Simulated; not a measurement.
Output of an unnamed-code run (abridged):

```
WARN the atoms were moved onto the symmetric positions of the space group found under crystal.symmetry.tolerance 1.0e-5 (fractional …
WARN dft: RAYON_NUM_THREADS=1 ignored (pool sized by the plan → 1); use --threads N
Pseudopotentials: kind: paw
Pseudopotential: Hf, paw, valence charge 26
Pseudopotential: Te, paw, valence charge 16
Pseudopotential: S, paw, valence charge 6
Crystal: 3 atoms, lattice volume = 83.282 Å³
Basis set: ecut = 420 eV, 1631 PW (Γ), exchange–correlation on 54×54×90 points (8 copies of the dense FFT grid, shifted against one another)
Bands: 29, of which v1, the nominal top of the filled ones, is band 24 counted from 1 (23 counted from 0)
Symmetry: 6 space group operations
Space group: P3m1 (ITA 156), of the structure as read, at distance tolerance 4.4e-5 Å
k-points: 35 of 256 (time reversal used)
PAW frozen core: Hf, regenerated for the run's functional, and the local potential with it
PAW frozen core: Te, regenerated for the run's functional, and the local potential with it
PAW frozen core: S, regenerated for the run's functional, and the local potential with it
Initial density: superposition of atomic densities (chi_scale 0.1, normalization cell, long waves kept (reshape's long-wave potential 0.07 eV rms))
Initial wavefunctions: pseudopotential atomic-orbital guess
Eigensolver: davidson
Functional: x = pbesol(κ = 0.804, μ = 0.12345679012345678), c = pbesol(β = 0.046)
SCF iter   1: F=—  HF=-23391.418704 eV  |F-HF|=—  |Δ(HF+E_count)|=         —  Δρ=6.94e-2  dr2=1.50e1  ethr=3.10e-3  ⟨swp⟩=6.3  Hψ=4339  notcnv=0
all-band conjugate gradients solve this SCF's bands
preconditioner: auto → LDOS
SCF iter   2: F=—  HF=-23392.584485 eV  |F-HF|=—  |Δ(HF+E_count)|=    1.17e0  Δρ=6.92e-2  dr2=1.69e1  ethr=3.10e-3  ⟨swp⟩=5.5  Hψ=2972  notcnv=0  defer=9
preconditioner: auto → Resta (q_TF=auto, 2.489 Å⁻¹)
SCF iter   3: F=—  HF=-23388.961491 eV  |F-HF|=—  |Δ(HF+E_count)|=    3.62e0  Δρ=1.60e-2  dr2=8.00e-1  ethr=3.10e-3  ⟨swp⟩=4.0  Hψ=2551  notcnv=0  defer=35
SCF iter   4: F=—  HF=-23388.831892 eV  |F-HF|=—  |Δ(HF+E_count)|=   1.30e-1  Δρ=5.66e-3  dr2=4.07e-2  ethr=1.67e-3  ⟨swp⟩=3.2  Hψ=1550  notcnv=0  defer=23
SCF iter   5: F=—  HF=-23388.826642 eV  |F-HF|=—  |Δ(HF+E_count)|=   5.25e-3  Δρ=1.65e-3  dr2=5.93e-3  ethr=8.47e-5  ⟨swp⟩=3.2  Hψ=2133  notcnv=0  defer=19
SCF iter   6: F=—  HF=-23388.826130 eV  |F-HF|=—  |Δ(HF+E_count)|=   5.12e-4  Δρ=4.67e-4  dr2=2.85e-4  ethr=1.24e-5  ⟨swp⟩=2.0  Hψ=1249  notcnv=0  defer=19
SCF iter   7: F=—  HF=-23388.826264 eV  |F-HF|=—  |Δ(HF+E_count)|=   1.33e-4  Δρ=2.65e-4  dr2=7.72e-5  ethr=5.93e-7  ⟨swp⟩=2.0  Hψ=1637  notcnv=0  defer=19
SCF iter   8: F=—  HF=-23388.826239 eV  |F-HF|=—  |Δ(HF+E_count)|=   2.50e-5  Δρ=1.68e-4  dr2=4.76e-5  ethr=1.61e-7  ⟨swp⟩=2.1  Hψ=1852  notcnv=0  defer=19
SCF iter   9: F=—  HF=-23388.826269 eV  |F-HF|=—  |Δ(HF+E_count)|=   3.07e-5  Δρ=6.81e-5  dr2=1.18e-5  ethr=9.91e-8  ⟨swp⟩=2.0  Hψ=1186  notcnv=0  defer=19
SCF iter  10: F=—  HF=-23388.826271 eV  |F-HF|=—  |Δ(HF+E_count)|=   2.05e-6  Δρ=1.42e-5  dr2=2.79e-7  ethr=2.46e-8  ⟨swp⟩=2.0  Hψ=1208  notcnv=0  defer=19
SCF iter  11: F=-23388.826272 eV  HF=-23388.826272 eV  |F-HF|=4.15e-8  |Δ(HF+E_count)|=   3.06e-7  Δρ=5.38e-6  dr2=3.40e-8  ethr=2.08e-10  ⟨swp⟩=10.3  Hψ=5677  notcnv=0
SCF 1 converged in 11 iterations: F = -23388.826272 eV  dr2 = 3.40e-8
SCF converged after 11 iterations
Free energy (F): -23388.826272 eV
Harris-Foulkes:  -23388.826272 eV  (|F-HF|=4.15e-8)
Internal energy: -23388.818646 eV  (E = F + TS)
E sigma→0 (E₀):  -23388.822459 eV
Entropy (-TS):   -0.007626 eV (-2.542 meV/atom)
Fermi energy:    9.516230 eV
--- Per-component energies (eV) ---
  E_band       = -493.220203
  E_kinetic    = 683.227620
  E_local      = -11291.770734  (includes V_loc(G=0)·N_el)
  E_nonlocal   = 170.451253
  E_hartree    = 5425.491840
  E_xc         = -472.776052
  E_vxc        = -437.378792  (∫ρ·V_xc dr)
  E_paw        = -12762.895537  (= ΣΔE_a)
  E_vpaw       = -468.731695  (= ΣTr[D̂ρ^β])
  E_aug_tail   = 0.000176  (compensation charges beyond the density's cutoff)
  E_ewald      = -5142.235029
  E_core_change = 1.687817  (= ΣΔE_core)
  E_smearing   = -0.007626  (= −TS)
  E_closure    = -0.000000  (closes the sum)
  Σ components = -23388.826272   (vs F -23388.826272, Δ=0.00e0)
--- Forces (eV/Å), atoms counted from 1 ---
  atom   1  Hf     0.00000000     0.00000000     0.13575998
  atom   2  Te    -0.00000000    -0.00000000    -0.06418696
  atom   3  S     -0.00000000     0.00000000    -0.07152246
  max |Σ_I F_I| component: 5.06e-5 eV/Å
--- Stress (GPa, compression-positive) ---
       -2.651496       0.000000       0.000000
        0.000000      -2.651496      -0.000000
        0.000000      -0.000000      -0.453200
  P = ⅓ Tr σ = -1.9187 GPa (-19.187 kbar)
  The stress holds the Pulay correction. Without it, at fixed plane waves, as pw.x and ABINIT print it: P = -1.9534 GPa
--- Band table (eV; the first three rows and the last of 35) ---
  k-point 0: bands = ["-53.5734", "-26.8673", "-26.8673", "-26.8384", "-26.8384", "-26.8234", "-22.1901", "-22.1512", "-22.1512", "-4.3043", "-3.5271", "-3.5027", "-3.5027", "-3.5016", "-3.4973", "-3.4973", "-3.4710", "-1.9508", "4.0382", "5.7099", [...]
  k-point 1: bands = ["-53.5734", "-26.8673", "-26.8673", "-26.8384", "-26.8384", "-26.8234", "-22.1901", "-22.1512", "-22.1512", "-4.2779", "-3.5270", "-3.5027", "-3.5027", "-3.5016", "-3.4973", "-3.4973", "-3.4637", "-2.0373", "4.3871", "5.7162", [...]
  k-point 2: bands = ["-53.5734", "-26.8673", "-26.8673", "-26.8384", "-26.8384", "-26.8234", "-22.1902", "-22.1512", "-22.1512", "-4.2506", "-3.5269", "-3.5027", "-3.5027", "-3.5016", "-3.4973", "-3.4973", "-3.4551", "-2.1240", "4.8796", "5.7227", [...]
  k-point 34: bands = ["-53.5701", "-26.8649", "-26.8616", "-26.8413", "-26.8397", "-26.8191", "-22.2466", "-22.2137", "-22.1607", "-3.6849", "-3.5196", "-3.5184", "-3.5058", "-3.5029", "-3.5013", "-3.4972", "-3.2376", "-0.9939", "4.3505", "4.9804", [...]
```

The structure:

```
CELL_PARAMETERS angstrom
      3.81538     0.00000     0.00000
     -1.90769     3.30422     0.00000
      0.00000     0.00000     6.60612
ATOMIC_POSITIONS crystal
  Hf 0.33333 0.66667 0.02986
  Te 0.00000 0.00000 0.74743
  S  0.66667 0.33333 0.22271
```

Problem. What input produced this log?

Solution. Other spellings and defaults could give the same log, and not every line can be read from it. The input that was run (DFT, PBEsol, plane waves, PAW files made with PBE):

Unnamed-code input:
```yaml
# HfTeS
crystal:
  lattice:
    - [3.815380, 0.000000, 0.000000]
    - [-1.907690, 3.304216, 0.000000]
    - [0.000000, 0.000000, 6.606120]
  atoms:
    - { symbol: Hf, position: [0.333333, 0.666667, 0.029860] }
    - { symbol: Te, position: [0.000000, 0.000000, 0.747430] }
    - { symbol: S, position: [0.666667, 0.333333, 0.222710] }
basis:
  ecutwfc: 420.0
kpoints:
  mp_grid: { grid: [8, 8, 4] }
hamiltonian:
  xc: pbesol
  pseudopotentials: { paw: { folder: ./paw }, kind: paw }
scf:
  occupations: { method: gaussian, width: 0.136 }
output:
  forces: true
  eigenvalues: true
  stress: true
```

The starting cell comes from a database of computed structures (which also holds hypothetical and non-ambient phases and stackings), without a prior relaxation at this level. Spin-orbit coupling is off. The unnamed code's pressure includes its estimate of the finite-basis (Pulay) stress.

The unnamed code is a quantum-chemistry and plane-wave program.
